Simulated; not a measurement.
**Os with two functionals, x(Ru) = 0.5, 4 atoms, C2/m**

The parent structure is Os in the hcp (Mg type) structure (space group P6_3/mmc, No. 194; a = 2.7549 Å, c = 4.3443 Å).

(Cell as relaxed with PBE.)

Levels (PAW): PBE (420 eV, scalar-relativistic without spin-orbit coupling); r2SCAN (500 eV, no spin-orbit coupling).

Each level relaxes its own structure.

```csv
base,PBE,r2SCAN
volume per atom,14.28 Å³,14.01 Å³
lattice parameter a,2.755 Å,2.738 Å
band gap,zero,zero
```

Modification: Ru replaces 50.0 % of the Os, ordered in a cell of 4 atoms (starting symmetry C2/m) and fully relaxed.

| quantity | PBE | r2SCAN |
|---|---|---|
| shortest interatomic distance | 2.666 Å | 2.649 Å |
| band gap | zero | zero |

PBE's shortest interatomic distance lies 0.0176 Å above r2SCAN's (0.7 %); the two agree on the band gap. Neither level is exact; r2SCAN is the comparison here, not a measurement.

These are small ordered cells, not random alloys; other orderings at the same x differ. Stability against distortions was not tested. The final runs are not spin-polarised.
